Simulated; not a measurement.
The reference is MoSe₂ in the 2H-MoS2 type structure (space group P6_3/mmc, No. 194; a = 3.228 Å, c = 12.347 Å; layered, stacked along the Cartesian z axis).

Computed with PBEsol-D3(BJ), no spin-orbit coupling.

Before the change:

The width of the top valence band is 1.53 eV.

It is then changed as follows: the layers are restacked (two layers a cell, second turned by 180° and shifted by a/√3 one way, start P6_3/mmc; a/√3 is a third of the long diagonal of a hexagonal layer's cell, and shifts in brackets are in units of the in-plane vectors) and relaxed.

Starting cell:

```xyz
6
Lattice="-1.6139 -2.7954 0.0000 -1.6139 2.7954 0.0000 0.0000 0.0000 -12.3469" Properties=species:S:1:pos:R:3 pbc="T T T"
Se    -1.6139    -0.9318     0.0000
Mo    -1.6139     0.9318   -10.6765
Se    -1.6139    -0.9318    -9.0060
Se    -1.6139    -0.9318    -6.1735
Mo     0.0000     0.0000    -4.5030
Se    -1.6139    -0.9318    -2.8325
```

### Question
What does the calculation give for the width of the top valence band after the change?

### Answer
The width of the top valence band falls by 0.40 eV (1.53 eV → 1.13 eV).

### Question
How does this affect the energy relative to the base?

### Answer
The energy grows by 57 meV/atom.

The levels and masses belong to the bands next to the band gap. Stability against distortions was not tested.
